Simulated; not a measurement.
Band offsets of MgSe less AlAs at a (10-10) junction, both in the wurtzite type (AlAs and MgSe held in this type, which need not be the stable form) on the lattice of AlAs, plain interfaces, from a 4/4 superlattice relaxed at PBE. Every level ran on that geometry; hybrids on coarser meshes.

Values marked by level come from PBE (plane waves to 420 eV, PAW); HSE06 (plane waves to 420 eV, PAW). Geometries and values that name no level are of the first. Spin–orbit coupling is left out; PBE gaps are too small against experiment. Its k-point mesh 6×4×1, Fermi–Dirac width 0.01 eV. HSE06 ran on meshes of its own (5×3×3, 4×3×1); its edges and gaps are taken over the mesh and over extra points off it, mostly where PBE has its edges.

| level | valence offset (eV) | conduction offset (eV) | alignment |
|---|---|---|---|
| PBE | -1.25 | – | – |
| HSE06 edges, PBE line-up | ___ | ___ | ___ |
| HSE06 | ___ | ___ | – |

**Question.** What belongs in the gaps?

**Answer.** 
- HSE06 edges, PBE line-up, valence offset (eV): -1.47
- HSE06 edges, PBE line-up, conduction offset (eV): -0.29
- HSE06 edges, PBE line-up, alignment: type II
- HSE06, valence offset (eV): -1.48
- HSE06, conduction offset (eV): -0.30

Against the last row, PBE's valence offset differs by +0.23 eV (PBE less that row).
